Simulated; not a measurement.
We look at the surface energy of the BeAg(110) slab, the mean of its two faces. Reaction: 7 BeAg (CsCl type) → cell A.

Cell A: a slab of BeAg (CsCl type, Pm-3m) cut along (110), 14 atoms, rectangular cell of 4.17 × 2.95 Å (12.3 Å²), symmetry Pmmm within 0.02 Å, 12.7 Å thick under 16 Å of vacuum, in-plane vectors held at the crystal's; planes from bottom to top: BeAg × 7; all atoms within 0.5 Å of the crystal's sites, in a cell too small to show a reconstruction; the host is a structure built by hand that this text hasn't matched to a measured one; spin state with PBE: run without spin, k-point mesh 11×15×1.
```
CELL_PARAMETERS angstrom
      4.16847     0.00000     0.00000
      0.00000     2.94755     0.00000
      0.00000     0.00000    28.50540
ATOMIC_POSITIONS crystal
  Be 0.00000 0.00000 0.28651
  Ag 0.50000 0.50000 0.27768
  Be 0.50000 0.00000 0.34794
  Ag 0.00000 0.50000 0.35655
  Be 0.00000 0.00000 0.42916
  Ag 0.50000 0.50000 0.42586
  Be 0.50000 0.00000 0.50000
  Ag 0.00000 0.50000 0.50000
  Be 0.00000 0.00000 0.57084
  Ag 0.50000 0.50000 0.57414
  Be 0.50000 0.00000 0.65206
  Ag 0.00000 0.50000 0.64345
  Be 0.00000 0.00000 0.71349
  Ag 0.50000 0.50000 0.72232
```

Reference: BeAg (CsCl type, Pm-3m), 2 atoms in the cell, the relaxed perfect crystal repeated, atoms not moved again; this is a structure built by hand that this text hasn't matched to a measured one, k-point mesh 11×15×21 on the run's own vectors.

All numbers come from an electronic-structure code, plane waves with PAW, the program's default PAW set, cutoff 500 eV. The structures are at rest with PBE, within the held lattices; other levels are single points on them. Neutral cells; Fermi-Dirac smearing of at most 0.10 eV in the solids, energies taken to zero width. The lattices are those relaxed with PBE, so at other levels the solids can be strained. A dispersion term (D3(BJ), or D4 for r2SCAN) was computed beside these levels and is taken off wherever the name lacks it. Static lattices, no vibrational contributions. No structure search was made; lower ones may exist. No correction for cell size.

### Question
Estimate the value that r2SCAN returns for this input.

### Answer
1.34 J/m², for 7 BeAg (CsCl type) → cell A.
